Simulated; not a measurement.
Short convergence ladders for ZrS₂ (P-3m1, 3 atoms in the cell)

```
ZrS2
1.0
    1.83549    -3.17916     0.00000
    1.83549     3.17916     0.00000
    0.00000     0.00000     5.83746
Zr S
1 2
Direct
  0.00000   0.00000   0.00000
  0.33333   0.66667   0.25000
  0.66667   0.33333   0.75000
```

Base method: PBE, PAW files (plane waves).

Base settings: basis.ecutwfc = 30.9 Ry; kpoints.mp_grid.grid = 8 8 4; hamiltonian.xc = pbe; hamiltonian.pseudopotentials = {kind: paw} (the program's default PAW files); scf.occupations.method = fermi_dirac; scf.occupations.width = 0.0015 Ry.

The count of work is k-points × plane waves × bands × iterations; it is no time. 

**The force threshold of a relaxation**

On ZrS₂ (P3m1, 3 atoms in the cell): one atom moved by 0.15 angstrom.

In this ladder: relax = atoms.

The mesh stays at the base's, so the ladder's end is converged at best in this setting alone.

Only quantities that move along the ladder and can be compared are tabulated.

| relax.f_tol | largest force left (eV/Å) | relaxation steps |
|---|---|---|
| 0.2 eV/Å | 0.0255 | 4 |
| 0.1 eV/Å | 0.0275 | 4 |
| 0.05 eV/Å | 0.0288 | 4 |
| 0.02 eV/Å | 0.0189 | 5 |
| 0.005 eV/Å | 0.0000 | 7 |
| 0.001 eV/Å | 0.0000 | 7 |

Coarsest relax.f_tol that holds the largest force left within 0.01 eV/Å of the last step, with all finer ones: 0.005 eV/Å; the step before is off by 0.019 eV/Å.

**The size of the supercell around a displaced atom**

On ZrS2 (P-3m1, 6 atoms in the cell), and larger cells.

Steps: 2 x 1 x 1 supercell, one Zr atom moved by 0.02 angstrom along z; 2 x 2 x 1 supercell, one Zr atom moved by 0.02 angstrom along z; and so on, with the mesh thinned in proportion.

Only quantities that move along the ladder and can be compared are tabulated.

```csv
atoms,largest change of a force by the displacement (eV/Å),count of work / last
6,0.1902,0.085
12,0.1397,0.11
24,0.1442,0.26
36,0.1468,1.0
54,0.1481,1.0
```

Smallest size that holds the largest change of a force by the displacement within 0.005 eV/Å of the last step, with all finer ones: 24, at 0.26 of the last step's count of work; the step before is off by 0.0084 eV/Å.

On the base run: the starting cell has typed, rounded lattice constants, without a prior relaxation at this level. Its lattice was rescaled by up to half a per cent.

Keys are those of the program.
